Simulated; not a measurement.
A structure of (MgS)7/(MgSe)9 zinc blende (110) superlattice on MgS (MgS and MgSe held in this type, which need not be the stable form) off equilibrium:

```yaml
crystal:
  lattice:
    - [4.02922, 0.00000, 0.00000]
    - [0.00000, 5.69814, 0.00000]
    - [0.00000, 0.00000, 33.85602]
  atoms:
    - { symbol: Mg, position: [0.00000, 0.00000, 0.00000] }
    - { symbol: S, position: [0.50000, 0.25000, 0.00000] }
    - { symbol: Mg, position: [0.50000, 0.50000, 0.05951] }
    - { symbol: S, position: [0.00000, 0.75000, 0.05951] }
    - { symbol: Mg, position: [0.00000, 0.00000, 0.11901] }
    - { symbol: S, position: [0.50000, 0.25000, 0.11901] }
    - { symbol: Mg, position: [0.50000, 0.50000, 0.17852] }
    - { symbol: S, position: [0.00000, 0.75000, 0.17852] }
    - { symbol: Mg, position: [0.00000, 0.00000, 0.23802] }
    - { symbol: S, position: [0.50000, 0.25000, 0.23802] }
    - { symbol: Mg, position: [0.50000, 0.50000, 0.29753] }
    - { symbol: S, position: [0.00000, 0.75000, 0.29753] }
    - { symbol: Mg, position: [0.00000, 0.00000, 0.35703] }
    - { symbol: S, position: [0.50000, 0.25000, 0.35703] }
    - { symbol: Mg, position: [0.50000, 0.50000, 0.41920] }
    - { symbol: Se, position: [0.00000, 0.75000, 0.41920] }
    - { symbol: Mg, position: [0.00000, 0.00000, 0.48403] }
    - { symbol: Se, position: [0.50000, 0.25000, 0.48403] }
    - { symbol: Mg, position: [0.50000, 0.50000, 0.54886] }
    - { symbol: Se, position: [0.00000, 0.75000, 0.54886] }
    - { symbol: Mg, position: [0.00000, 0.00000, 0.61369] }
    - { symbol: Se, position: [0.50000, 0.25000, 0.61369] }
    - { symbol: Mg, position: [0.50000, 0.50000, 0.67852] }
    - { symbol: Se, position: [0.00000, 0.75000, 0.67852] }
    - { symbol: Mg, position: [0.00000, 0.00000, 0.74334] }
    - { symbol: Se, position: [0.50000, 0.25000, 0.74334] }
    - { symbol: Mg, position: [0.50000, 0.50000, 0.80817] }
    - { symbol: Se, position: [0.00000, 0.75000, 0.80817] }
    - { symbol: Mg, position: [0.00000, 0.00000, 0.87300] }
    - { symbol: Se, position: [0.50000, 0.25000, 0.87300] }
    - { symbol: Mg, position: [0.50000, 0.50000, 0.93783] }
    - { symbol: Se, position: [0.00000, 0.75000, 0.93783] }
```

Computed with PBE (plane waves to 420 eV, PAW). Scalar-relativistic, without spin–orbit coupling. Its k-point mesh 6×4×1, Fermi–Dirac width 0.01 eV.

Problem. What forces act on the atoms (eV/Å, in the order given), and what is the pressure?

Solution. 
| atom | Fx | Fy | Fz |
|---|---|---|---|
| Mg1 | 0.000 | 0.231 | 0.261 |
| S2 | 0.000 | 0.088 | -0.257 |
| Mg3 | 0.000 | -0.003 | -0.021 |
| S4 | 0.000 | -0.007 | -0.012 |
| Mg5 | 0.000 | 0.004 | -0.001 |
| S6 | 0.000 | -0.001 | 0.001 |
| Mg7 | 0.000 | -0.001 | 0.000 |
| S8 | 0.000 | 0.000 | 0.000 |
| Mg9 | 0.000 | 0.004 | 0.001 |
| S10 | 0.000 | -0.001 | -0.001 |
| Mg11 | 0.000 | -0.003 | 0.021 |
| S12 | 0.000 | -0.007 | 0.012 |
| Mg13 | 0.000 | 0.231 | -0.261 |
| S14 | 0.000 | 0.088 | 0.257 |
| Mg15 | 0.000 | -0.815 | -0.239 |
| Se16 | 0.000 | 0.497 | 0.279 |
| Mg17 | 0.000 | -0.614 | 0.011 |
| Se18 | 0.000 | 0.621 | 0.006 |
| Mg19 | 0.000 | -0.616 | 0.000 |
| Se20 | 0.000 | 0.614 | -0.001 |
| Mg21 | 0.000 | -0.613 | 0.000 |
| Se22 | 0.000 | 0.614 | 0.000 |
| Mg23 | 0.000 | -0.614 | 0.000 |
| Se24 | 0.000 | 0.614 | 0.000 |
| Mg25 | 0.000 | -0.613 | 0.000 |
| Se26 | 0.000 | 0.614 | 0.000 |
| Mg27 | 0.000 | -0.616 | 0.000 |
| Se28 | 0.000 | 0.614 | 0.001 |
| Mg29 | 0.000 | -0.614 | -0.011 |
| Se30 | 0.000 | 0.621 | -0.006 |
| Mg31 | 0.000 | -0.815 | 0.239 |
| Se32 | 0.000 | 0.497 | -0.279 |

Pressure: 2.22 GPa.
